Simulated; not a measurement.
Take SnO2 in the rutile structure (space group P4_2/mnm, No. 136; a = 4.7599 Å, c = 3.2008 Å) as the base.

The other end (x = 1) is SiO2 in the rutile structure (space group P4_2/mnm, No. 136): 7.79 Å³/atom, gap 6.51 eV.

The values are results of r2SCAN, scalar-relativistic without spin-orbit coupling, not measurements.

Before the change:

* **Valence-band top at Γ**: 0.00, -0.77, -0.77 eV

Perturbation: Si replaces 25.0 % of the Sn, ordered in a cell of 12 atoms (starting symmetry Cmmm) and fully relaxed.

Starting cell:

```
CELL_PARAMETERS angstrom
     -4.61455     0.00000     0.00000
      0.00000    -4.61455     0.00000
      0.00000     0.00000     6.20602
ATOMIC_POSITIONS crystal
  Si 0.00000 0.00000 0.00000
  Sn 0.00000 0.00000 0.50000
  Sn 0.50000 0.50000 0.25000
  Sn 0.50000 0.50000 0.75000
  O  0.69409 0.69409 0.00000
  O  0.69409 0.69409 0.50000
  O  0.19409 0.80591 0.25000
  O  0.19409 0.80591 0.75000
  O  0.80591 0.19409 0.25000
  O  0.80591 0.19409 0.75000
  O  0.30591 0.30591 0.00000
  O  0.30591 0.30591 0.50000
```

Predict the new mixing energy, deviation of the volume from the linear and valence-band top at Γ.

The mixing energy amounts to +78 meV/atom; the deviation of the volume from the linear (Vegard-type) interpolation comes out as -0.9 %; the valence-band top at Γ (three highest levels, from the VBM) changes from 0.00, -0.77, -0.77 eV to 0.00, -0.71, -0.91 eV.

The 12-atom cell is doubled along c, so its Γ point also holds states folded from Z of the rutile cell, and the levels at Γ need not match one to one. These are small ordered cells, not random alloys; other orderings at the same x differ. Whether these cells are dynamically stable was not tested.
